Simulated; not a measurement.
Base system: Li in the bcc (W type) structure (space group Im-3m, No. 229; a = 3.435 Å; relaxed with 0.1 eV smearing). Axes: x, y, z lie along the cube axes.

All numbers come from PBE, no SOC.

Before the change:

The pressure comes out as 0.0 GPa.

Modification: compressive biaxial strain of 1.00 % in the plane normal to [001], as in epitaxy on a mismatched substrate; the out-of-plane cell vector and the atoms relax.

Question: What happens to the pressure and out-of-plane strain?

Answer: The pressure (mean of the normal stresses, compression positive) is still 0.0 GPa; the out-of-plane strain comes out as +1.91 %.

Whether these cells are dynamically stable was not tested.
